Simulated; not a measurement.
Consider AlAs in the zinc blende structure (space group F-43m, No. 216).

```xyz
2
Lattice="0.0000 2.8641 2.8641 2.8641 0.0000 2.8641 2.8641 2.8641 0.0000" Properties=species:S:1:pos:R:3 pbc="T T T"
As     4.2961     4.2961     4.2961
Al     0.0000     0.0000     0.0000
```

Cartesian axes are those of the cell as printed.

Calculations: PBE, PAW, 420 eV (without spin-orbit coupling), earlier PAW set.

Now apply this change: tensor shear ε_yz = +2.77 % (engineering shear γ = 0.0554), atoms relaxed at fixed cell.

Problem. Predict the stress tensor and what it implies for the stiffness.

Solution. Stress of the strained cell less that of the base (GPa, compression positive):
```
  -0.04    0.00    0.00
   0.00    0.10   -2.84
   0.00   -2.84    0.10
```

Then −Δσ/γ with γ = 2ε = 0.0554 gives secant stiffness values (nonlinear terms included at this strain): C44 ≈ 51 GPa.

As a check, the harmonic strain energy −½ V₀ Δσ:ε is 12 meV/atom; the computed energy rise is 12 meV/atom.

Stability against distortions was not tested.
